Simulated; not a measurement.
A computed series for PbClF: response to strain

Consider PbClF (space group P4/nmm, No. 129).

```yaml
crystal:
  lattice:
    - [4.06843, 0.00000, 0.00000]
    - [0.00000, 4.06843, 0.00000]
    - [0.00000, 0.00000, 7.19293]
  atoms:
    - { symbol: Pb, position: [0.00000, 0.50000, 0.79261] }
    - { symbol: Pb, position: [0.50000, 0.00000, 0.20739] }
    - { symbol: Cl, position: [0.50000, 0.00000, 0.64700] }
    - { symbol: Cl, position: [0.00000, 0.50000, 0.35300] }
    - { symbol: F, position: [0.50000, 0.50000, 0.00000] }
    - { symbol: F, position: [0.00000, 0.00000, 0.00000] }
```

Cartesian axes are those of the cell as printed.

Strains are applied to the cell and any free atomic positions relax; under stress the whole cell relaxes.

Levels (PAW): PBEsol (420 eV, scalar-relativistic without spin-orbit coupling); HSE06 (420 eV, no spin-orbit coupling).

Band gaps by level, all at the geometries relaxed with PBEsol:

```json
[
 {"case": "base", "PBEsol": "3.35 eV", "HSE06": "4.54 eV"},
 {"case": "isotropic strain +0.53 %", "PBEsol": "3.33 eV", "HSE06": "4.60 eV"},
 {"case": "uniaxial strain ε_yy = +3.26 %", "PBEsol": "3.31 eV", "HSE06": "4.58 eV"},
 {"case": "uniaxial stress, 1 GPa tension along z", "PBEsol": "3.26 eV", "HSE06": "4.45 eV"},
 {"case": "uniaxial stress, 1 GPa compression along x", "PBEsol": "3.29 eV", "HSE06": "4.48 eV"}
]
```

Single points use the geometry relaxed with PBEsol. The hybrid gap comes from a coarser SCF mesh (6×6×4) plus the semilocal run's edge points and a few special points. Its error from this sampling can be as large as the changes between the cases, so the HSE06 column shows the size of the gap but not its trend with strain or stress; for the trend, read the PBEsol column. With Pb present, leaving out spin-orbit coupling can change the band edges. Beyond what the load breaks, stability against distortions was not tested.
